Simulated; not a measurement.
A self-consistent single point of IrOs (P-6m2, 2 atoms in the cell) with the unnamed code.

Method: LDA (PW92), PAW files made with PBE (plane waves; the unnamed code).

```
CELL_PARAMETERS angstrom
      2.80809     0.00000     0.00000
     -1.40405     2.43188     0.00000
      0.00000     0.00000     4.46336
ATOMIC_POSITIONS crystal
  Os 0.33333 0.66667 0.00000
  Ir 0.66667 0.33333 0.50000
```

Reference input (self-consistent single point, DFT, PBEsol, plane waves, PAW files made with PBE): basis.ecutwfc = 420 eV; kpoints.mp_grid.grid = 13 13 8; hamiltonian.xc = pbesol; hamiltonian.pseudopotentials = {kind: paw} (the program's default PAW files); scf.occupations.method = fermi_dirac; scf.occupations.width = 0.1 eV. This run's input differs from it in these lines:

Unnamed-code input:
```diff
@@ -14,3 +14,3 @@
 hamiltonian:
-  xc: pbesol
+  xc: lda
   pseudopotentials: { paw: { folder: ./paw }, kind: paw }
```

The program printed (abridged):

```
SCF iter   1: F=—  HF=-22784.005152 eV  |F-HF|=—  |Δ(HF+E_count)|=         —  Δρ=5.24e-2  dr2=7.76e-1  ethr=3.10e-3  ⟨swp⟩=4.3  Hψ=8501  notcnv=0
all-band conjugate gradients solve this SCF's bands
preconditioner: auto → none
SCF iter   2: F=—  HF=-22783.804810 eV  |F-HF|=—  |Δ(HF+E_count)|=   2.00e-1  Δρ=3.00e-2  dr2=2.55e-1  ethr=2.35e-3  ⟨swp⟩=2.0  Hψ=3384  notcnv=0
SCF iter   3: F=—  HF=-22783.719246 eV  |F-HF|=—  |Δ(HF+E_count)|=   8.56e-2  Δρ=2.00e-3  dr2=7.59e-4  ethr=7.72e-4  ⟨swp⟩=2.0  Hψ=3514  notcnv=0
SCF iter   4: F=—  HF=-22783.719311 eV  |F-HF|=—  |Δ(HF+E_count)|=   6.50e-5  Δρ=4.00e-4  dr2=4.85e-5  ethr=2.30e-6  ⟨swp⟩=2.5  Hψ=4061  notcnv=0
SCF iter   5: F=—  HF=-22783.719301 eV  |F-HF|=—  |Δ(HF+E_count)|=   9.66e-6  Δρ=5.87e-5  dr2=5.61e-7  ethr=1.47e-7  ⟨swp⟩=2.7  Hψ=3778  notcnv=0
SCF iter   6: F=-22783.719301 eV  HF=-22783.719301 eV  |F-HF|=4.13e-8  |Δ(HF+E_count)|=   3.11e-8  Δρ=1.29e-5  dr2=5.34e-8  ethr=3.03e-10  ⟨swp⟩=5.3  Hψ=9451  notcnv=0
SCF 1 converged in 6 iterations: F = -22783.719301 eV  dr2 = 5.34e-8
Free energy (F): -22783.719301 eV
Internal energy: -22783.655171 eV  (E = F + TS)
E sigma→0 (E₀):  -22783.687236 eV
Entropy (-TS):   -0.064130 eV (-32.065 meV/atom)
Fermi energy:    23.272251 eV
--- Forces (eV/Å), atoms counted from 1 ---
  atom   1  Os    -0.00000000    -0.00000000     0.00000000
  atom   2  Ir     0.00000000     0.00000000     0.00000000
--- Stress (GPa, compression-positive) ---
      -33.094756       0.000000       0.000000
        0.000000     -33.094756       0.000000
        0.000000       0.000000     -34.051041
  P = ⅓ Tr σ = -33.4135 GPa (-334.135 kbar)
  The stress holds the Pulay correction. Without it, at fixed plane waves, as pw.x and ABINIT print it: P = -33.4693 GPa
```

The run converged in 6 iterations. Against the reference run the pressure goes from -28.43 to -33.41 GPa.

The starting cell comes from a database of computed structures (which also holds hypothetical and non-ambient phases and stackings), without a prior relaxation at this level. Its lattice was rescaled by a random factor within 2.5 % of one. Spin polarisation is off. With a pressure of about -33 GPa the cell is away from its equilibrium volume at this level. The unnamed code's pressure includes its estimate of the finite-basis (Pulay) stress.
